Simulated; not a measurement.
Terminations of the (100) surface of rock-salt TiN, measured from the surface 'clean 1x1'. Atoms come from or go to: Al: fcc Al, Cr: bcc Cr, antiferromagnetic, Mo: bcc Mo, N: ½ N2(g), Nb: bcc Nb, O: ½ O2(g), Ru: hcp Ru, Si: silicon, Ti: hcp Ti. ΔE is the energy of forming the row's surface from that one (negative: more stable at these reservoirs); the vacuum level's shift is aligned on the shared bottom. No zero-point or thermal terms. These are constructed structures in small cells; real faces may alloy, dewet or reconstruct in larger ones, and not all known structures of the face are among them. Slabs of about 13 Å, Fermi-Dirac smearing of 0.1 eV. Bottom of the slabs: a bare face, its two planes held. Relaxed from the named starts with such symmetry as they have, on meshes of like density; energies extrapolated to zero smearing; spin only where a row says so; no spin-orbit coupling, no U. Brackets mark spin-polarised runs, whose order is one that fits the cell. A dash marks a value that is undefined for that row (no clear gap, or no work function of a gapped slab) or was not read reliably on its mesh.

Calculation: PBE (plane waves to 420 eV, PAW).

```
surface                                                atoms added per 1x1  ΔE per 1x1 (eV)  shift of the vacuum level (eV)  work function (eV)
------------------------------------------------  ------------------------  ---------------  ------------------------------  ------------------
a layer of Mo, one atom over each Ti                                 +1 Mo             3.66                            1.73                4.65
Mo on all Ti sites of the second plane                        +1 Mo, -1 Ti              [?]                            0.39                3.41
a layer of Ti, one atom over each Ti                                 +1 Ti              [?]                            0.73                3.70
Al on all Ti sites of the top plane                           +1 Al, -1 Ti             1.56                            0.44                3.34
top plane replaced by RuO                         -1 N, +1 O, +1 Ru, -1 Ti              [?]                            0.81                3.81
all N sites of the top plane empty                                    -1 N             3.68                            0.91                3.82
Al on half the Ti sites of the top plane, c(2x2)          +0.5 Al, -0.5 Ti              [?]                            0.22                3.14
Ru on half the Ti sites of the top plane, c(2x2)          +0.5 Ru, -0.5 Ti             2.42                            0.89                3.88
top plane replaced by CrO [spin, 3.8 μB a cell]   +1 Cr, -1 N, +1 O, -1 Ti             0.73                            0.31                3.23
Si on half the Ti sites of the top plane, c(2x2)          +0.5 Si, -0.5 Ti             1.91                            0.72                3.65
Nb on all Ti sites of the second plane                        +1 Nb, -1 Ti             1.63                            0.20                3.18
```

Question: Fill in the missing entries.

Answer: 
- Mo on all Ti sites of the second plane, ΔE per 1x1 (eV): 3.12
- a layer of Ti, one atom over each Ti, ΔE per 1x1 (eV): 2.56
- top plane replaced by RuO, ΔE per 1x1 (eV): 3.44
- Al on half the Ti sites of the top plane, c(2x2), ΔE per 1x1 (eV): 0.89
